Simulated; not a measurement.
Start of a relaxation of rock-salt CaO (1 1 0) on diamond (1 1 0) (film strained to the substrate, started from cuts of the bulks and a machine-learned relaxation; slabs C48 and Ca8O8, which can lie off the formulas), prepared with a machine-learned potential:…

```xyz
64
Lattice="5.0509 0.0000 0.0101 0.0000 3.5715 -0.0174 0.6907 -1.6327 29.6789" Properties=species:S:1:pos:R:3 pbc="T T T"
C      0.6522     1.7665     2.3537
C      3.1783     1.7678     2.3564
C      1.9150     0.8838     2.3630
C      4.4406     0.8826     2.3661
C      1.9220    -0.1092     1.2151
C      4.4390    -0.1121     1.2213
C      3.1819     2.7513     1.2140
C      0.6528     2.7439     1.1934
C      3.1719     1.7837     4.9164
C      0.6465     1.7836     4.9105
C      4.4348     0.8884     4.9229
C      1.9092     0.8883     4.9184
C      4.4375    -0.0036     3.6638
C      1.9123    -0.0031     3.6580
C      0.6494     2.6640     3.6410
C      3.1749     2.6651     3.6497
C      0.6407     1.7955     7.4341
C      3.1657     1.7955     7.4394
C      1.9032     0.9024     7.4425
C      4.4287     0.9028     7.4451
C      1.9063     0.0024     6.1847
C      4.4318     0.0022     6.1886
C      3.1689     2.6817     6.1736
C      0.6437     2.6817     6.1680
C      3.1580     1.8124     9.9631
C      0.6344     1.8125     9.9580
C      4.4217     0.9212     9.9659
C      1.8962     0.9192     9.9705
C      4.4253     0.0177     8.7111
C      1.8999     0.0178     8.7109
C      0.6375     2.6965     8.6916
C      3.1623     2.6965     8.6967
C      0.6269     1.8407    12.4814
C      3.1468     1.8406    12.4865
C      1.8867     0.9404    12.5188
C      4.4125     0.9430    12.4829
C      1.8920     0.0386    11.2434
C      4.4175     0.0380    11.2307
C      3.1529     2.7152    11.2201
C      0.6313     2.7152    11.2149
C      3.1647     1.8164    14.9309
C      0.5903     1.8167    14.9252
C      4.4033     1.0829    14.8943
C      1.8752     1.0201    15.1207
C      4.4073     0.0626    13.7555
C      1.8820     0.0663    13.8099
C      0.6300     2.7458    13.7667
C      3.1333     2.7456    13.7716
Ca     1.8157     1.8826    18.3115
Ca     4.3656    -0.1609    16.8113
Ca     1.7601     2.1625    21.7393
Ca     4.3069     0.2750    20.0918
Ca     1.7181    -1.3409    25.1192
Ca     4.2650     0.4269    23.4345
Ca     1.6686    -1.3697    28.3707
Ca     4.2265     0.4446    26.8133
O      1.8645     0.3772    16.4190
O      4.3320     1.7545    18.2915
O      1.7858     0.1739    19.8628
O      4.2857     2.0785    21.5849
O      1.7407     0.3856    23.2859
O      4.2539    -1.3566    24.8916
O      1.7153     0.4413    26.7221
O      4.2596    -1.3323    28.0737
```

Calculation: PBE (plane waves to 420 eV, PAW). Spin–orbit coupling is left out; the runs are not spin-polarised. Its k-point mesh 5×7×1, Fermi–Dirac width 0.05 eV.

Held fixed: cell quantities a, b, gamma; free forces relaxed under 0.04 eV/Å.

### Question
What does it relax into, and how much energy is released?

### Answer
The energy falls by 0.840 eV, and the end has space group P1.

```xyz
64
Lattice="5.0509 0.0001 0.0167 0.0003 3.5696 -0.1185 0.7294 -2.4723 29.5781" Properties=species:S:1:pos:R:3 pbc="T T T"
C      0.6468     1.3216     2.2411
C      3.1738     1.3150     2.2496
C      1.9133     0.4843     2.2718
C      4.4377     0.4870     2.2833
C      1.9173    -0.5698     1.1998
C      4.4452    -0.5788     1.2513
C      3.1726     2.3121     1.1538
C      0.6511     2.2899     1.0782
C      3.1654     1.4321     4.7971
C      0.6405     1.4326     4.7876
C      4.4287     0.5429     4.8311
C      1.9027     0.5424     4.8218
C      4.4330    -0.3978     3.6051
C      1.9070    -0.3955     3.5907
C      0.6448     2.2853     3.4959
C      3.1694     2.2882     3.5119
C      0.6317     1.5184     7.3134
C      3.1571     1.5184     7.3221
C      1.8943     0.6262     7.3480
C      4.4198     0.6264     7.3566
C      1.8986    -0.3091     6.1152
C      4.4241    -0.3091     6.1242
C      3.1614     2.3689     6.0312
C      0.6361     2.3688     6.0218
C      3.1486     1.6030     9.8451
C      0.6231     1.6030     9.8367
C      4.4112     0.7119     9.8819
C      1.8858     0.7109     9.8738
C      4.4155    -0.2242     8.6485
C      1.8900    -0.2241     8.6400
C      0.6275     2.4532     8.5462
C      3.1529     2.4533     8.5548
C      0.6147     1.6848    12.3532
C      3.1399     1.6849    12.3616
C      1.8772     0.7975    12.4045
C      4.4026     0.7979    12.4138
C      1.8814    -0.1399    11.1667
C      4.4069    -0.1417    11.1747
C      3.1443     2.5383    11.0788
C      0.6189     2.5382    11.0704
C      3.1382     1.6833    14.7639
C      0.6001     1.6833    14.7557
C      4.3944     1.0015    14.8391
C      1.8686     0.8856    14.9621
C      4.3982    -0.0860    13.7206
C      1.8729    -0.0675    13.6968
C      0.6249     2.6353    13.6105
C      3.1211     2.6354    13.6187
Ca     1.8549     1.3304    18.2845
Ca     4.3853    -0.5407    16.7260
Ca     1.8465     1.5009    21.6520
Ca     4.3751    -0.3591    20.0372
Ca     1.8346    -1.9300    25.1193
Ca     4.3643    -0.2157    23.3944
Ca     1.7252    -1.8057    28.3859
Ca     4.3396    -0.0672    26.7960
O      1.8640     0.2288    16.2510
O      4.3793     1.3531    18.2507
O      1.8463    -0.3650    19.8199
O      4.3610     1.4853    21.5202
O      1.8310    -0.2284    23.2509
O      4.3488    -1.9497    24.9350
O      1.8564    -0.0838    26.6970
O      4.4993    -1.8057    28.1516
```
